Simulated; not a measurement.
Start from Li2O in the anti-fluorite structure (space group Fm-3m, No. 225; a = 4.626 Å). Axes: x, y, z lie along the cube axes.

Calculations: PBE (plane waves to 420 eV, PAW, scalar-relativistic without spin-orbit coupling).

For the base:

```
Property                            Result
---------------------  -------------------
Valence-band top at Γ  0.00, 0.00, 0.00 eV
```

Modification: a free-standing slab of 5 layers (15 atoms, 3 a layer) is cut normal to [111], with 15 Å of vacuum and the in-plane cell held at bulk.

### Question
What happens to the excess energy per area of both faces?

### Answer
The excess energy per area of both faces (slab less bulk energy over the cell's area: twice a surface energy) comes out as 1.07 J/m².

### Question
Predict the new valence-band top at Γ.

### Answer
The valence-band top at Γ (three highest levels, from the VBM) goes from 0.00, 0.00, 0.00 eV to 0.00, 0.00, -0.04 eV.

The excess energy carries the mismatch between the slab's and the bulk's meshes. The levels and masses belong to the bands next to the band gap. Stability against distortions was not tested.

The program is a first-principles code.
